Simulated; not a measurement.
Input:

```xyz
3
Lattice="4.1867 0.0000 0.0000 -2.0934 3.6258 0.0000 0.0000 0.0000 7.1049" Properties=species:S:1:pos:R:3 pbc="T T T"
Pb     0.0000     0.0000     0.0000
I      2.0934     1.2086     5.0745
I      0.0000     2.4172     2.0304
```

The numbers are results of PBEsol+D3BJ with spin-orbit coupling, rigid bands (plane waves, PAW), not measurements. Condition of this run: biaxial stress xx = yy = 2 GPa (compression positive) (the target of the relaxation). How the cell was made: cell and atoms relaxed with PBEsol+d3bj, then loaded as said.

Problem. What conductivity effective mass do dilute electrons have at 300 K?

Solution. 0.32 (x), 0.32 (y), 0.38 (z) mₑ.

Problem. What conductivity effective mass do dilute holes have at 300 K?

Solution. 0.31 (x), 0.31 (y), 0.30 (z) mₑ.

Problem. And the band gap?

Solution. 1.18 eV at this level; semilocal functionals usually fall short of the measured gap.

Rigid bands, one relaxation time for all states, no polarons. Geometry: cell and atoms relaxed with PBEsol+D3(BJ).

PBEsol with a dispersion correction tends to overbind, so the cell can be several per cent short, in bad cases over ten, which usually narrows a gap: PbI2 under load (space group P-3m1).
